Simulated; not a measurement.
The parent structure is Sn in the diamond structure (space group Fd-3m, No. 227; a = 6.656 Å; relaxed with 0.1 eV smearing). Axes: x, y, z lie along the cube axes.

Level of theory: plane-wave PAW DFT at the PBE level (unnamed code 420 eV), spin-orbit coupling left out.

Strains are applied to the cell and any free atomic positions relax.

One change was made to it. Results:

The band gap remains zero; the energy stays essentially unchanged.

Which of these changes matches the shifts?
A. tensor shear ε_xy = +1.14 %
B. tensor shear ε_xy = +2.00 %
C. tensor shear ε_xy = +1.71 %
D. tensor shear ε_xy = +0.29 %

D, tensor shear ε_xy = +0.29 %. For comparison, the energy relative to the base in the other runs: tensor shear ε_xy = +2.00 % gives +4.6 meV/atom; tensor shear ε_xy = +1.71 % gives +3.4 meV/atom; tensor shear ε_xy = +1.14 % gives +1.5 meV/atom.

Stability against distortions was not tested.
